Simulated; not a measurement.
The reference is Be in the hcp (Mg type) structure (space group P6_3/mmc, No. 194; relaxed with 0.1 eV smearing).

```yaml
crystal:
  lattice:
    - [2.26274, 0.00000, 0.00000]
    - [-1.13137, 1.95959, 0.00000]
    - [0.00000, 0.00000, 3.56641]
  atoms:
    - { symbol: Be, position: [0.66667, 0.33333, 0.75000] }
    - { symbol: Be, position: [0.33333, 0.66667, 0.25000] }
```

Cartesian axes are those of the cell as printed.

Method: DFT with PBE, PAW potentials and a 420 eV plane-wave cutoff, no spin-orbit coupling.

Strains are applied to the cell and any free atomic positions relax.

One change was made to it. Results:

The energy rises by 0.5 meV/atom; the shortest interatomic distance shrinks by 0.0196 bohr to 4.158 bohr; the band gap is still zero.

Problem. Name the change that was made.
A) tensor shear ε_xz = +1.71 %
B) tensor shear ε_xz = +0.57 %
C) tensor shear ε_xz = +1.43 %

Solution. B, tensor shear ε_xz = +0.57 %. For comparison, the energy relative to the base in the other runs: tensor shear ε_xz = +1.71 % gives +4.8 meV/atom; tensor shear ε_xz = +1.43 % gives +3.3 meV/atom.

No phonon test of stability was made.
